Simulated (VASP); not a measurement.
## La2O3: transverse stress against strain

La2O3 (a-type, P-3m1, 15.946 Å³/atom and stress up to 0.14 GPa in the relaxed cell, c along z) under a strain ε along c (axis z), the other axes held. PBEsol in VASP (plane waves, PAW), 600 eV, 10×10×6 Γ-centred mesh, Gaussian smearing 0.05 eV; ions are relaxed, or left where forces stay under 0.02 eV/Å, within the symmetry of each cell. Stress is positive for a compressed cell.

Here s stands for strain and y for stress xx.

```csv
strain (%),stress xx (GPa)
-2.00,1.74
-1.50,1.25
0.00,-0.12
1.50,-1.34
2.00,-1.73
3.00,?
```

Fit y of the 5 rows that show it with a straight line. Means: s 0, y -0.040. About the means, the sum of products is -10.825 and the sum of squares of s is 12.500; the slope is their ratio. Least squares gives y = -0.040 - 0.8660·s. Residuals (row less fit): 0.048, -0.009, -0.080, -0.001, 0.042; standard error 0.059 (degrees of freedom: 3). The slope gives the elastic constant C13 = 87 ± 2 GPa (± standard error of the fit, which holds the terms cut off).

### Question
Estimate the missing y (s = 3.00); what did the run itself give?

### Answer
y = -0.040 - 0.8660 × 3.0 = -2.638 GPa. The calculation gives -2.47 GPa, 0.168 GPa above the prediction (4.0 % of the range of y in the table). The row lies outside the fitted rows, so this is an extrapolation. From the scatter of the fitted rows alone, a prediction at this place has a standard error of 0.082 GPa, so the miss is 2.0 times that.

A polynomial of degree 2 through the 8 other runs of the series gives -2.46 there, so most of the miss is curvature that the fit leaves out. Rows are the converged runs of the series near zero and its far end, less any whose ions stayed unrelaxed beside relaxed ones; series whose fitted rows scatter by over a few per cent of the range, as at a crossing or softening among them, aren't shown in this form. Most that stay on the fit to the last digits aren't either.
